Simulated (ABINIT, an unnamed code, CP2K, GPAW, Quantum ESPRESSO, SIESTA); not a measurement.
## Code comparison for Pt (Fm-3m, 1 atom in the cell)

Self-consistent single point.

```xyz
1
Lattice="0.0000 1.9600 1.9600 1.9600 0.0000 1.9600 1.9600 1.9600 0.0000" Properties=species:S:1:pos:R:3 pbc="T T T"
Pt     0.0000     0.0000     0.0000
```

All programs got the same cell, k-point mesh and kind of occupations (in the unnamed code's words: kpoints.mp_grid.grid = 12 12 12; scf.occupations.method = gaussian; scf.occupations.width = 0.01 Ry); potentials, basis and cutoffs are each program's usual ones.

```
code                                                                                                                                model  pressure (GPa)  k-points       cutoff
----------------  -----------------------------------------------------------------------------------------------------------------------  --------------  --------  -----------
Quantum ESPRESSO                                                                        PBE, SSSP 1.1.2 efficiency (PBE) pseudopotentials            9.01        72        40 Ry
SIESTA            GGA PBE, numerical atomic orbitals DZP, PseudoDojo PBE standard norm-conserving potentials (rewritten from UPF to PSML)            8.81       948  grid 400 Ry
GPAW                                                                                         PBE, GPAW PAW datasets PBE (gpaw-data 1.0.1)           10.20        72       600 eV
ABINIT                                                                                                        PBE, PAW (JTH v2.0 PBE PAW)           11.31        72        21 Ha
unnamed                                                                                                            PBE, default PAW files           10.61        72      default
CP2K                                                              PBE, GPW, DZVP-MOLOPT-SR-GTH basis, GTH-PBE potentials (GTH_POTENTIALS)           11.22       868  grid 500 Ry
```

The spread over the programs that give each value: pressure within 2.50 GPa.

The starting cell has typed, rounded lattice constants, without a prior relaxation at this level. On the unnamed code's run: Spin-orbit coupling is off. Spin polarisation is off. In the base run, with a pressure of about 11 GPa the cell is away from its equilibrium volume at this level.

Q: Why do the programs differ, and what cannot be compared?

A: Differences of this kind can come from the potentials, where these differ, and from what each basis and cutoff leave unconverged. The valence holds different numbers of electrons (Quantum ESPRESSO 16, SIESTA 18, GPAW 16, ABINIT 10, the unnamed code 18, CP2K 18). The zero of total energies and Fermi levels follows the potentials and each program's conventions, so they are not compared here. SIESTA and CP2K use small atom-centred bases, whose incompleteness enters pressures, forces and empty levels differently from a plane-wave cutoff. The unnamed code's pressure is given at a fixed set of plane waves, as the other plane-wave codes print theirs; with its correction for the finite basis it is 10.68 GPa. The smearing widths are practically the same in all programs. The programs reduce the same mesh by symmetry to different extents, which changes the work and not the result. In the pressure, Quantum ESPRESSO (by 1.39) and SIESTA (by 1.59) lie more than 1 GPa from the median of the plane-wave programs.

Left out of this page: Elk and FLEUR (not drawn, or without a comparable value).

Keys are those of the unnamed code.
